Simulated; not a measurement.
Base system: YN in the rock salt structure (space group Fm-3m, No. 225; a = 4.856 Å).

The change: a fraction x = 0.75 of the Y sites is given to Rb, ordered in a cell of 8 atoms (starting symmetry Pm-3m) and fully relaxed.

The other end (x = 1) is RbN in the rock salt structure (space group Fm-3m, No. 225; ferromagnetic; a hypothetical phase, not in the database extracts checked): 25.82 Å³/atom, gap zero; this end may not be an ambient phase.

Levels (PAW): PBEsol (420 eV, spin-orbit coupling left out); r2SCAN (500 eV, without spin-orbit coupling).

The geometry is relaxed with PBEsol.

```
Quantity                           Result
--------------------------  -------------
PBEsol largest site moment        1.79 μB
PBEsol pressure                   0.0 GPa
PBEsol magnetic state       ferromagnetic
```

Question: Predict the largest site moment, pressure and magnetic state from r2SCAN.

Answer: The largest site moment hardly moves (1.79 μB against 1.83 μB); the pressure goes from zero to 2.3 GPa; the magnetic state stays ferromagnetic.

The magnetic state is the one reached from the starting moments; the real material's order can differ, and small cells can't hold many antiferromagnetic ones. Single points use the geometry relaxed with PBEsol. Their cutoffs differ, which shifts pressures a little. These are small ordered cells, not random alloys; other orderings at the same x differ. Stability against distortions was not tested. The zero or small gap of YN can change with the level of theory.
